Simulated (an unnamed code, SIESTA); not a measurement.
Code comparison for NiAgSe₂ (R3m, 4 atoms in the cell)

Self-consistent single point in the non-magnetic state; no starting moments were tried.

```xyz
4
Lattice="1.8207 1.0512 6.9203 -1.8207 1.0512 6.9203 0.0000 -2.1023 6.9203" Properties=species:S:1:pos:R:3 pbc="T T T"
Ni     0.0000     0.0000     0.0594
Ag     0.0000     0.0000    17.6692
Se     0.0000     0.0000    15.1073
Se     0.0000     0.0000     5.6966
```

Shared settings, as the unnamed code writes them: kpoints.mp_grid.grid = 7 7 7; magnetization.spin_orbit = true; scf.occupations.method = gaussian; scf.occupations.width = 0.1 eV. Potentials and cutoffs stand in the table.

```csv
code,model,pressure (GPa),largest force (eV/Å),cutoff
unnamed code,"PBEsol with spin-orbit coupling, PAW files made with PBE",-4.58,0.096,default
SIESTA,"GGA PBEsol with spin-orbit coupling, numerical atomic orbitals DZP, PseudoDojo PBEsol fully relativistic norm-conserving potentials (rewritten from UPF to PSML)",–,0.339,grid 300 Ry
```

Size of the force on each atom (eV/Å): Sizes of forces hide their directions.

```csv
code,Ni1,Ag2,Se3,Se4
unnamed code,0.035,0.027,0.096,0.033
SIESTA,0.049,0.094,0.191,0.339
```

A dash marks a value that a program does not give, or that is left out as unsure.

The spread over the programs that give each value: largest force within 0.243 eV/Å.

SIESTA uses small atom-centred bases, whose incompleteness enters pressures, forces and empty levels differently from a plane-wave cutoff.

The starting cell comes from a database of computed structures (which also holds hypothetical and non-ambient phases and stackings), without a prior relaxation at this level.

Keys are those of the unnamed code.
